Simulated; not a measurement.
Symmetric slabs, relaxed from ideal cuts in 1x1 cells, of elemental solids: surface energy (J/m²) by functional, in the program (plane waves, PAW). All structures are PBE's; the other columns are single points with references at the same level. No spin-orbit coupling, Hubbard U or dispersion. The rows are a random draw from the class, without slabs that broke up, higher cuts of a face and adsorbates that left their site.

| system | PBE (J/m²) | r2SCAN (J/m²) |
|---|---|---|
| hcp Re (10-12), ideal cut with outer spacing 1.09 Å | 3.36 | 3.55 |
| hcp Mg (21-31), ideal cut with outer spacing 0.17 Å | 0.73 | 0.82 |
| fcc La (221), ideal cut with outer spacing 0.88 Å | 0.76 | 0.79 |
| hcp Sc (20-21), ideal cut with outer spacing 0.23 Å | 1.23 | 1.32 |
| hcp Re (21-31), ideal cut with outer spacing 0.15 Å | 3.35 | 3.54 |
| hcp Ti (20-21), ideal cut with outer spacing 0.20 Å | 2.00 | 2.20 |
| hcp Be (21-31), ideal cut with outer spacing 0.12 Å | 2.32 | 2.40 |
| bcc V (211), ideal cut with outer spacing 1.22 Å | 2.71 | ? |

Question: Fit a straight line y = a·x + b by least squares to the 7 complete rows (x: PBE (J/m²); y: r2SCAN (J/m²)).

Answer: the means are x̄ = 1.9643 and ȳ = 2.0886; Σ(x − x̄)² = 7.5090 and Σ(x − x̄)(y − ȳ) = 7.8597, so a = 1.047 and b = ȳ − a·x̄ = 0.033. The largest residual is 0.074.

Question: What does the line predict for the withheld row, bcc V (211), ideal cut with outer spacing 1.22 Å, and what did the calculation give?

Answer: the line gives 2.87; the calculation gave 2.94, a miss of 0.07, of the size of the fitted rows' scatter and rounding.

The program is an electronic-structure code.
